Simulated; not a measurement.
Output of an unnamed-code run (abridged):

```
WARN basis.ecutwfc = 420 eV, the default
WARN dft: RAYON_NUM_THREADS=1 ignored (pool sized by the plan → 1); use --threads N
Pseudopotentials: kind: paw
Pseudopotential: Br, paw, valence charge 7
Crystal: 4 atoms, lattice volume = 139.155 Å³
Basis set: ecut = 420 eV, 2717 PW (Γ)
Bands: 18, of which v1, the nominal top of the filled ones, is band 14 counted from 1 (13 counted from 0)
Symmetry: 8 space group operations
Space group: Cmce (ITA 64), of the structure as read, at distance tolerance 5.2e-5 Å
k-points: 26 of 108
PAW frozen core: Br, regenerated for the run's functional, and the local potential with it
Initial density: superposition of atomic densities (chi_scale 0.1, normalization cell)
Initial wavefunctions: pseudopotential atomic-orbital guess
Eigensolver: davidson
Functional: x = slater, c = lda
SCF iter   1: F=—  HF=-10775.446349 eV  |F-HF|=—  |Δ(HF+E_count)|=         —  Δρ=3.51e-2  dr2=1.16e0  ethr=3.10e-3  ⟨swp⟩=7.1  Hψ=2397  notcnv=0
all-band conjugate gradients solve this SCF's bands
preconditioner: auto → Resta (q_TF=auto, 2.089 Å⁻¹)
SCF iter   2: F=—  HF=-10775.072317 eV  |F-HF|=—  |Δ(HF+E_count)|=   3.74e-1  Δρ=1.75e-2  dr2=3.05e-1  ethr=3.10e-3  ⟨swp⟩=2.0  Hψ=728  notcnv=0
SCF iter   3: F=—  HF=-10774.956666 eV  |F-HF|=—  |Δ(HF+E_count)|=   1.16e-1  Δρ=1.48e-3  dr2=2.24e-3  ethr=1.09e-3  ⟨swp⟩=2.1  Hψ=936  notcnv=0
SCF iter   4: F=—  HF=-10774.956454 eV  |F-HF|=—  |Δ(HF+E_count)|=   2.12e-4  Δρ=3.31e-4  dr2=2.31e-4  ethr=8.00e-6  ⟨swp⟩=2.1  Hψ=1114  notcnv=0
SCF iter   5: F=—  HF=-10774.956438 eV  |F-HF|=—  |Δ(HF+E_count)|=   1.62e-5  Δρ=7.41e-5  dr2=1.02e-5  ethr=8.26e-7  ⟨swp⟩=2.1  Hψ=836  notcnv=0
SCF iter   6: F=—  HF=-10774.956439 eV  |F-HF|=—  |Δ(HF+E_count)|=   3.92e-7  Δρ=1.81e-5  dr2=4.67e-7  ethr=3.65e-8  ⟨swp⟩=2.2  Hψ=734  notcnv=0
SCF iter   7: F=-10774.956439 eV  HF=-10774.956439 eV  |F-HF|=1.51e-9  |Δ(HF+E_count)|=   4.57e-8  Δρ=3.43e-6  dr2=1.61e-8  ethr=3.57e-10  ⟨swp⟩=6.0  Hψ=2238  notcnv=0
SCF 1 converged in 7 iterations: F = -10774.956439 eV  dr2 = 1.61e-8
SCF converged after 7 iterations
Free energy (F): -10774.956439 eV
Harris-Foulkes:  -10774.956439 eV  (|F-HF|=1.51e-9)
Internal energy: -10774.956439 eV  (E = F + TS)
E sigma→0 (E₀):  -10774.956439 eV
Fermi energy:    1.748817 eV
--- Per-component energies (eV) ---
  E_band       = -124.034836
  E_kinetic    = 519.411204
  E_local      = -875.394266  (includes V_loc(G=0)·N_el)
  E_nonlocal   = 213.950732
  E_hartree    = 237.268674
  E_xc         = -772.490811
  E_vxc        = -430.177048  (∫ρ·V_xc dr)
  E_paw        = -8907.252622  (= ΣΔE_a)
  E_vpaw       = -26.362492  (= ΣTr[D̂ρ^β])
  E_aug_tail   = -0.000001  (compensation charges beyond the density's cutoff)
  E_ewald      = -1191.275394
  E_core_change = 0.826045  (= ΣΔE_core)
  E_smearing   = -0.000000  (= −TS)
  E_closure    = -0.000000  (closes the sum)
  Σ components = -10774.956439   (vs F -10774.956439, Δ=0.00e0)
--- Forces (eV/Å), atoms counted from 1 ---
  atom   1  Br     0.14763534     0.00000000    -0.03944564
  atom   2  Br    -0.14763534     0.00000000    -0.03944564
  atom   3  Br     0.14763534     0.00000000     0.03944564
  atom   4  Br    -0.14763534     0.00000000     0.03944564
  max |Σ_I F_I| component: 6.94e-18 eV/Å
--- Stress (GPa, compression-positive) ---
       -3.393198       0.000000       0.000000
        0.000000      -1.049155       0.000000
        0.000000       0.000000      -4.275163
  P = ⅓ Tr σ = -2.9058 GPa (-29.058 kbar)
  The stress holds the Pulay correction. Without it, at fixed plane waves, as pw.x and ABINIT print it: P = -2.9230 GPa
--- Band table (eV; the first three rows and the last of 26) ---
  k-point 0: bands = ["-14.6221", "-14.2961", "-12.1735", "-11.5334", "-3.7165", "-2.7074", "-0.9250", "-0.8871", "-0.4445", "-0.3698", "0.0838", "0.6244", "1.0011", "1.0184", "2.4792", "3.3060", "6.6188", "7.4792"]
  k-point 1: bands = ["-14.5520", "-14.3912", "-12.0040", "-11.6864", "-3.5105", "-3.0285", "-0.7529", "-0.6841", "-0.4263", "-0.3890", "0.0529", "0.3862", "1.0059", "1.0146", "2.5895", "2.9886", "7.0410", "7.5103"]
  k-point 2: bands = ["-14.5632", "-14.2765", "-12.1316", "-11.5806", "-3.7150", "-2.8414", "-1.2676", "-1.1925", "-0.6117", "-0.5473", "0.3653", "0.7276", "0.9066", "0.9075", "2.5057", "3.2425", "7.2615", "7.8877"]
  k-point 25: bands = ["-14.3422", "-14.2137", "-11.8778", "-11.6389", "-3.3992", "-3.1209", "-2.2861", "-1.9520", "-1.1434", "-0.9646", "-0.0776", "0.0537", "0.3048", "0.6701", "2.5829", "2.8307", "8.5007", "8.7874"]
```

The structure:

```xyz
4
Lattice="2.2897 -3.4090 0.0000 2.2897 3.4090 0.0000 0.0000 0.0000 8.9136" Properties=species:S:1:pos:R:3 pbc="T T T"
Br     3.9429     0.0000     7.9242
Br     2.9263     0.0000     3.4674
Br     1.6532     0.0000     5.4462
Br     0.6365     0.0000     0.9894
```

Question: Reconstruct the input of this run.

Answer: Other spellings and defaults could give the same log, and not every line can be read from it. The input that was run (DFT, LDA (PW92), plane waves, PAW files made with PBE):

Unnamed-code input:
```yaml
# Br
crystal:
  lattice:
    - [2.289728, -3.409037, 0.000000]
    - [2.289728, 3.409037, 0.000000]
    - [0.000000, 0.000000, 8.913584]
  atoms:
    - { symbol: Br, position: [0.861000, 0.861000, 0.889000] }
    - { symbol: Br, position: [0.639000, 0.639000, 0.389000] }
    - { symbol: Br, position: [0.361000, 0.361000, 0.611000] }
    - { symbol: Br, position: [0.139000, 0.139000, 0.111000] }
kpoints:
  mp_grid:
    grid: [6, 6, 3]
hamiltonian:
  xc: lda
  pseudopotentials:
    paw: { folder: ./paw }
    kind: paw
scf:
  occupations:
    method: gaussian
    width: 0.01
output:
  forces: true
  eigenvalues: true
  stress: true
```

The starting cell has typed, rounded lattice constants, without a prior relaxation at this level. Its lattice was rescaled by a random factor within 2.5 % of one. The unnamed code's pressure includes its estimate of the finite-basis (Pulay) stress.

The unnamed code is a quantum-chemistry and plane-wave program.
